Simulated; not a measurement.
Take Sc in the hcp (Mg type) structure (space group P6_3/mmc, No. 194; a = 3.318 Å, c = 5.186 Å; relaxed with 0.1 eV smearing) as the base. Axes: x lies along a and z along c of the hexagonal cell.

(Cell as relaxed with PBE.)

Levels (PAW): PBE (420 eV, no SOC); PBEsol (420 eV, no spin-orbit coupling).

Each level relaxes its own structure.

```
base                      PBE    PBEsol
-------------------  --------  --------
volume per atom      24.72 Å³  23.71 Å³
lattice parameter a   3.318 Å   3.275 Å
band gap                 zero      zero
```

Modification: strain tensor (xx, yy, zz, yz, xz, xy) = (−3.70, −0.59, +0.26, +0.66, +1.59, −0.49) %, atoms relaxed at fixed cell.

```tsv
quantity	PBE	PBEsol
stress (xx, yy, zz, yz, xz, xy; compression positive)	(4.1, 2.1, 1.2, -0.4, -0.9, 0.3) GPa	(4.4, 2.2, 1.2, -0.4, -0.9, 0.3) GPa
shortest interatomic distance	3.160 Å	3.113 Å
largest internal atomic displacement	0.023 Å	0.022 Å
```

PBE's shortest interatomic distance lies 0.047 Å above PBEsol's (1.5 %). Neither level is exact; PBEsol is the comparison here, not a measurement.

Whether these cells are dynamically stable was not tested. The final runs are not spin-polarised.
